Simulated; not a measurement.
Re: response to strain

Base system: Re in the hcp (Mg type) structure (space group P6_3/mmc, No. 194; a = 2.776 Å, c = 4.481 Å; relaxed with 0.1 eV smearing). Axes: x lies along a and z along c of the hexagonal cell.

Strains are applied to the cell and any free atomic positions relax.

Computed with PBE, PAW, 420 eV (no SOC).

Candidates:
(a) uniaxial strain ε_xx = +3.00 %
(b) uniaxial strain ε_xx = +2.00 %
(c) uniaxial strain ε_xx = +1.00 %
(d) uniaxial strain ε_xx = −0.50 %
(e) uniaxial strain ε_xx = −1.50 %

Notes on the quantities. energy relative to the base: free energy F.

Order them by energy relative to the base, lowest first.

(d) uniaxial strain ε_xx = −0.50 % (+0.7 meV/atom), (c) uniaxial strain ε_xx = +1.00 % (+2.7 meV/atom), (e) uniaxial strain ε_xx = −1.50 % (+6.6 meV/atom), (b) uniaxial strain ε_xx = +2.00 % (+10 meV/atom), (a) uniaxial strain ε_xx = +3.00 % (+23 meV/atom)

Whether these cells are dynamically stable was not tested. The final runs are not spin-polarised.
